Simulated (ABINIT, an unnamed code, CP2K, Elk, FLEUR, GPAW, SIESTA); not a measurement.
# Code comparison for CsBr (Pm-3m, 2 atoms in the cell)

Self-consistent single point.

```
CsBr
1.0
    4.33816     0.00000     0.00000
    0.00000     4.33816     0.00000
    0.00000     0.00000     4.33816
Cs Br
1 1
Direct
  0.00000   0.00000   0.00000
  0.50000   0.50000   0.50000
```

Shared settings, as the unnamed code writes them: kpoints.mp_grid.grid = 6 6 6; scf.occupations.method = fixed. Potentials and cutoffs stand in the table.

```csv
code,model,pressure (GPa),gap on the mesh (eV),cutoff
Elk,"LDA (PW92), all-electron FP-LAPW, Elk's shipped species files, default APW+lo basis",–,4.021,default
SIESTA,"LDA PW92, numerical atomic orbitals DZP, PseudoDojo LDA standard norm-conserving potentials (rewritten from UPF to PSML)",-2.02,3.762,grid 400 Ry
CP2K,"LDA (Pade form), GPW, DZVP-MOLOPT-SR-GTH basis, GTH-PADE potentials (GTH_POTENTIALS)",-1.96,4.069,grid 500 Ry
ABINIT,"LDA (PW92), PAW (JTH v2.0 LDA PAW)",-2.21,3.979,21 Ha
unnamed code,"LDA (PW92), PAW files made with PBE",-2.06,3.995,420 eV
FLEUR,"LDA (Perdew-Zunger), all-electron FLAPW (FLEUR), scalar-relativistic valence",–,4.073,Kmax 3.8 1/bohr
GPAW,"LDA (Perdew-Wang 92), GPAW PAW datasets LDA (gpaw-data 1.0.1)",-2.01,3.994,550 eV
```

A dash marks a value that a program does not give, or that is left out as unsure.

Gaps are read on the mesh.

The spread over the programs that give each value: pressure within 0.25 GPa; gap on the mesh within 0.311 eV.

SIESTA and CP2K use small atom-centred bases, whose incompleteness enters pressures, forces and empty levels differently from a plane-wave cutoff. Elk and FLEUR treat all electrons, but the usual bases taken here (sphere radii, linearisation, local orbitals, empty states) were not tested for convergence, so the values are no reference for the others. The unnamed code's pressure is given at a fixed set of plane waves, as the other plane-wave codes print theirs. In the gap, SIESTA (by 0.232) lies more than 0.12 eV from the median of the plane-wave programs.

The starting cell comes from a database of computed structures (which also holds hypothetical and non-ambient phases and stackings), without a prior relaxation at this level. Its lattice was rescaled by a random factor within 2.5 % of one.

Keys are those of the unnamed code.
